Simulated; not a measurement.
System: antifluorite Na2O. Method: r²SCAN+rVV10 (PAW).

Settings: plane-wave cutoff 560 eV, 10×10×10 k mesh, Fermi–Dirac smearing 0.01 eV, scalar-relativistic PAW data made under PBE.

Pressure at four volumes; x = ln(V/13.697 Å³). One pressure is withheld.

```
V (Å³/atom)        x  P (GPa)
-----------  -------  -------
12.875       -0.0619     3.83
13.697        0.0000     0.00
14.245        0.0392    -1.95
14.519        0.0583        ?
```

**Question.** Pass a parabola P(x) through the three rows shown, estimate the bulk modulus and its pressure derivative near zero pressure, and predict the withheld pressure.

**Answer.** Slopes between the rows: (0.00 − (3.83))/(0.0000 − (-0.0619)) = -61.87 and (-1.95 − (0.00))/(0.0392 − (0.0000)) = -49.74 GPa. Their difference over the span 0.1011 is c = 12.13/0.1011 = 120.0 GPa, so P(x) = 3.83 + (-61.87)(x − (-0.0619)) + 120.0 (x − (-0.0619))(x − (0.0000)). At the middle row B = −dP/dx = −[-61.87 + 120.0 × 0.0619] = 54.4 GPa, and B′ = dB/dP = 2c/B = 4.4. At x = 0.0583 the parabola gives -2.77 GPa; the run gives -2.77 GPa. The Birch–Murnaghan fit to the energies at all volumes has B0 = 54.1 GPa and B′ = 4.5.
